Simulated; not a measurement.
Substrate model: beta-cristobalite SiO2(100) with geminal silanols, 2x2 cell, lowest Si atoms H-capped and held; cell 10.3 x 10.3 Å; in-plane lattice constant set by hand; about 5 Å thick over the host's atoms, 20 atoms held. The numbers are results of PBE-D3(BJ) (plane waves to 420 eV, PAW), not measurements. Sampling: 1x1x1 k points. The slab states were run without spin polarisation. A thicker slab, a larger cell or a denser mesh can move such energies by a tenth of an eV or more. Energies are static: no zero-point or thermal part. Each state was relaxed from one prepared geometry.

One HCl a cell is brought to the product of an earlier step (HCl opens an Si-O bond of the cation that holds one Cl). Relaxed result near the molecule:

| atom | x (Å) | y (Å) | z (Å) |
|---|---|---|---|
| Si(1) | 0.323 | 5.393 | 5.741 |
| Si(3) | 5.863 | 4.380 | 6.432 |
| Si(7) | 5.195 | 8.214 | 3.913 |
| O(17) | 4.651 | 9.534 | 4.665 |
| O(18) | 4.997 | 3.921 | 5.121 |
| O(19) | 5.708 | 7.135 | 5.045 |
| O(26) | 3.907 | 7.650 | 3.131 |
| H(37) | 1.315 | 0.791 | 7.536 |
| O(40) | 1.747 | 4.951 | 6.458 |
| H(41) | 2.565 | 4.958 | 5.938 |
| O(42) | -0.664 | 5.758 | 6.966 |
| O(48) | 7.192 | 5.224 | 5.999 |
| H(49) | 6.922 | 6.027 | 5.481 |
| Cl(a0) | 6.509 | 2.907 | 7.655 |
| Cl(c0) | 4.605 | 5.595 | 7.541 |
| H(c1) | 5.134 | 7.051 | 5.832 |
| Cl(d0) | 1.589 | 2.811 | 8.660 |
| H(d1) | 1.681 | 3.711 | 7.686 |

What is the adsorption energy against the free HCl and the slab before, and how much of it is dispersion?

-0.43 eV (negative: bound); the D3 term gives -0.17 eV of it. Its closest contacts to the rest of the cell: H(d1)...O(40) 1.75 Å, H(d1)...H(41) 2.32 Å, Cl(d0)...H(37) 2.33 Å.

The cristobalite slab is an idealised model of a hydroxylated silica surface, not a relaxed bulk phase.
